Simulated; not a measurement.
Starting geometry of a relaxation of a model of amorphous Si24O51Y2, as a machine-learned potential (CHGNet) left it. It is a model cell: composition and starting density were chosen by hand, and all elements were melted together.

```xyz
77
Lattice="10.5137 0.0000 0.0000 0.0000 10.5137 0.0000 0.0000 0.0000 10.5137" Properties=species:S:1:pos:R:3 pbc="T T T"
Si     2.6425     7.6390     6.5683
Si     6.9715     1.5696     0.1942
Si     3.6938     1.3085     3.4122
Si     5.2281     1.2909     6.0020
Si     7.5489     9.7664     9.3988
Si     5.3223     6.4250     5.8355
Si    10.3763     2.4434     6.1180
Si     5.9564     2.9293     2.6336
Si     9.8781     2.3009     0.8050
Si     3.0932     1.0521     0.8051
Si     4.3059     3.8945     7.0825
Si    10.0189     5.3192     1.4394
Si     3.4974     6.9914     9.5633
Si     7.8470     1.2954     4.6420
Si     5.6549     5.8128     2.9201
Si     8.3777     7.1417     2.8884
Si     4.7059     1.5843     8.7999
Si    10.0749     0.9764     8.6273
Si     1.6732     4.8755     5.6514
Si     9.3194     7.5940     0.1346
Si     1.5735     7.0542     0.3569
Si     0.9694     0.5058     2.5135
Si     0.8971    10.2171     6.4971
Si     9.5915     9.4146     4.3047
O      7.3206    10.4782     0.3622
O      8.3066     2.4764     0.4365
O      5.1118     5.3348     7.1204
O     10.1803     1.4371     2.1446
O      0.3427     7.9848    10.3344
O      4.2370     3.1428     8.5369
O      9.8387     2.2515     7.6485
O      3.9916     7.3737     5.6856
O      2.0812     9.1401     6.2093
O      0.9651     6.1476     1.6204
O     10.4651     3.8011     1.1556
O      4.0690     0.4875     2.0586
O      8.6737     0.1569     8.6705
O      6.2934     1.7187     9.2334
O      2.2271     5.8868     9.8707
O      2.7684     2.6229     0.9910
O      5.8866     2.1479     1.2225
O      8.8368     8.0623     1.5999
O      9.2657     5.9407     0.1041
O      6.8019     0.8978     5.8354
O      9.0425     7.8858     4.1601
O      2.8017     4.1505     6.5902
O      5.1288     2.9248     6.0555
O      4.2501     5.9628     2.1785
O      0.3227     3.9845     5.9551
O      4.3894     2.8443     3.2326
O      0.0619     1.6096    10.0361
O      0.3730     9.7333     3.3308
O      2.9297     7.9580     0.3367
O      4.6072     0.7467     7.3996
O      9.1161     2.1806     5.1207
O      9.1118     5.6559     2.7384
O      6.7658     7.0239     2.8193
O      8.3636    10.4279     3.9510
O      8.3199     8.2163     9.5442
O      5.0040     6.5308     9.6869
O      3.1170     7.6824     8.1316
O      0.6872    10.4252     8.1075
O      3.8062     0.7704     9.8813
O      1.9812     4.7760     4.0838
O      7.0340     2.1985     3.5731
O      1.5675     6.4371     6.2259
O      1.7370     0.1306     1.1203
O      1.0064     1.2529     5.9110
O      6.4006     4.4510     2.3586
O      6.6197     7.2280     6.3154
O      2.0476     1.3618     3.4531
O      4.3355     0.6942     4.7654
O      5.4673     5.5106     4.5176
O      6.2665     9.2258     8.6396
O     10.0381     9.5815     5.8595
Y      2.7471     4.4503     2.1644
Y      6.5901     7.1049     8.4298
```

Computed with PBE, scalar-relativistic without spin-orbit coupling (plane waves to 420 eV, PAW). Sampling: the zone centre alone; Fermi-Dirac width 0.02 eV; no spin polarisation. The cell may change its volume and shape.

Neighbours within Si-Si 2.60 Å, Si-O 1.92 Å, Si-Y 3.09 Å, O-O 1.58 Å, O-Y 2.82 Å, Y-Y 3.74 Å count as bonded. Two cations that share two anions don't count as bonded, nor two that share one unless they lie closer than Si-Si 2.38 Å, Si-Y 3.01 Å, Y-Y 3.64 Å.

**Question.** What does the relaxation do?

**Answer.** The energy falls by 13 meV/atom in 14 steps, and the largest force component goes from 0.33 to 0.015 eV/Å. The calculation finished and met its thresholds. The volume changes by +4.5 %, to 1214.8 Å³ (the energy change holds a step of up to some meV/atom where a fresh plane-wave basis is taken at the new cell). Stress components of up to 0.0 GPa stay. Mean coordination at one set of cut-offs (metal atoms count anions alone where O, N, F or Cl are present): Si 4.00 to 4.00, O 2.08 to 2.08, Y 5.00 to 5.00.

**Question.** How do the atoms move (Å, apart from the cell's own change and a common shift)?

**Answer.** 
```csv
atom,dx,dy,dz
O55,-0.16,-0.03,0.35
O39,-0.12,0.12,-0.30
O41,0.15,-0.16,0.23
O38,-0.13,0.14,0.24
O34,0.12,0.02,-0.26
O69,0.10,-0.11,0.23
O57,0.14,-0.08,-0.21
O56,0.15,0.02,-0.22
Si14,-0.09,-0.08,0.23
Si21,0.00,0.07,-0.25
O65,-0.04,-0.11,0.23
O53,0.01,0.07,-0.24
O70,-0.15,0.19,0.04
O31,0.20,0.08,0.12
O73,0.06,0.22,-0.06
Si16,0.11,-0.01,-0.20
Si8,0.06,-0.13,0.18
O48,0.15,-0.15,-0.04
O44,-0.13,-0.12,0.10
O58,-0.01,-0.02,0.21
Si13,-0.05,0.06,-0.19
O61,0.11,0.06,-0.16
Si12,0.09,0.02,-0.17
O60,-0.11,0.00,-0.15
O63,-0.06,0.12,0.12
O27,-0.07,0.06,-0.15
O75,0.02,-0.17,-0.04
O45,-0.01,-0.03,-0.17
Y77,-0.14,0.05,-0.08
O42,0.10,0.04,-0.12
Si4,-0.08,-0.07,0.12
O40,0.03,0.01,0.16
Si6,-0.06,0.12,-0.07
O72,-0.09,-0.06,0.12
O50,0.08,-0.09,0.10
O54,0.00,0.02,0.14
O32,-0.07,0.05,-0.11
O29,-0.01,0.10,-0.09
Si17,-0.06,0.07,0.10
Si3,0.00,-0.08,0.10
O51,-0.04,-0.11,0.06
Si10,0.01,0.00,0.13
O36,-0.05,-0.04,0.11
O46,0.00,-0.07,-0.11
O68,-0.12,-0.03,0.02
Si7,-0.03,0.00,0.12
Si15,0.11,-0.04,-0.01
O67,0.00,-0.02,0.12
O62,-0.10,-0.03,-0.05
O35,0.06,-0.01,-0.09
O52,-0.08,0.06,0.04
Y76,0.01,0.01,0.10
Si2,-0.01,-0.01,0.10
O43,0.04,0.01,-0.09
O25,0.02,-0.02,-0.09
O30,-0.02,0.06,-0.07
Si20,0.02,0.04,-0.08
Si1,0.02,0.04,-0.07
Si23,-0.08,-0.04,0.02
O28,0.08,0.03,-0.02
O71,0.03,-0.04,0.07
O37,-0.03,0.08,-0.02
O26,0.04,-0.03,0.05
O47,-0.03,-0.04,0.05
O33,-0.03,0.05,0.04
O49,0.01,-0.02,-0.06
Si11,-0.03,0.00,-0.06
O74,0.03,0.04,-0.02
Si19,0.03,-0.02,-0.04
Si9,0.02,-0.05,-0.01
O66,0.03,-0.01,-0.03
Si22,0.01,0.01,0.04
O64,0.03,0.02,0.02
Si5,0.03,0.00,-0.03
Si18,0.02,0.00,0.03
Si24,-0.01,-0.02,0.02
O59,-0.02,0.00,-0.01
```
